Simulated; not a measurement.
CH3 on the 1x1 (10-10) surface of wurtzite ZnO (cut with top plane O + Zn), one in a 1x1 cell, energies for each (17.4 Å²). Energies are against CH4(g) − ½ H2(g), without zero-point or thermal terms; each row is named by its start (#2, #3: further inequivalent places of a kind).

Host crystal: wurtzite ZnO, with a band gap (PBE, scalar-relativistic without spin-orbit coupling).

Calculation: PBE (plane waves to 420 eV, PAW).

Model: 20-atom slab, 9.4 Å thick at the start under the adsorbate (thin: gaps and levels are the slab's own), 6x4x1 mesh, Fermi-Dirac 0.01 eV, dipole correction, 8 atoms held, the rest relaxed; each run with such symmetry as its start has; spin-polarised, no spin-orbit, no U, no dispersion correction.

A negative adsorption energy means that the adsorbate is more stable on the surface than in its reference. Starts that drift may end in the same place. Heights count from the host atoms within 0.3 Å of the top one. Moments of ungapped slabs depend on the mesh.

```json
[
 {"starting site": "top O", "E_ads (eV)": "1.91", "height (Å)": "1.51", "nearest host atom (Å)": "O 1.45", "bonded to": "O", "change of the vacuum step (eV)": "-1.97", "lateral drift (Å)": "0.4", "moment (μB)": "0.1"},
 {"starting site": "top Zn", "E_ads (eV)": "2.14", "height (Å)": "2.08", "nearest host atom (Å)": "Zn 2.12", "bonded to": "Zn", "change of the vacuum step (eV)": "-0.82", "lateral drift (Å)": "0.6", "moment (μB)": "1.0"},
 {"starting site": "top Zn #2", "E_ads (eV)": "2.14", "height (Å)": "2.08", "nearest host atom (Å)": "Zn 2.12", "bonded to": "Zn", "change of the vacuum step (eV)": "-0.82", "lateral drift (Å)": "2.7", "moment (μB)": "1.0"},
 {"starting site": "over O at depth 0.9 Å", "E_ads (eV)": "2.14", "height (Å)": "2.08", "nearest host atom (Å)": "Zn 2.12", "bonded to": "Zn", "change of the vacuum step (eV)": "-0.81", "lateral drift (Å)": "1.5", "moment (μB)": "1.0"},
 {"starting site": "hollow O-O-Zn-Zn-Zn", "E_ads (eV)": "2.14", "height (Å)": "2.08", "nearest host atom (Å)": "Zn 2.12", "bonded to": "Zn", "change of the vacuum step (eV)": "-0.81", "lateral drift (Å)": "2.0", "moment (μB)": "1.0"},
 {"starting site": "hollow beside O", "E_ads (eV)": "1.91", "height (Å)": "1.50", "nearest host atom (Å)": "O 1.45", "bonded to": "O", "change of the vacuum step (eV)": "-1.97", "lateral drift (Å)": "1.3", "moment (μB)": "0.1"},
 {"starting site": "bridge Zn-Zn (span 3.3 Å)", "E_ads (eV)": "2.14", "height (Å)": "2.08", "nearest host atom (Å)": "Zn 2.12", "bonded to": "Zn", "change of the vacuum step (eV)": "-0.81", "lateral drift (Å)": "1.6", "moment (μB)": "1.0"},
 {"starting site": "bridge Zn-Zn (span 3.3 Å) #2", "E_ads (eV)": "2.14", "height (Å)": "2.08", "nearest host atom (Å)": "Zn 2.12", "bonded to": "Zn", "change of the vacuum step (eV)": "-0.81", "lateral drift (Å)": "1.0", "moment (μB)": "1.0"}
]
```
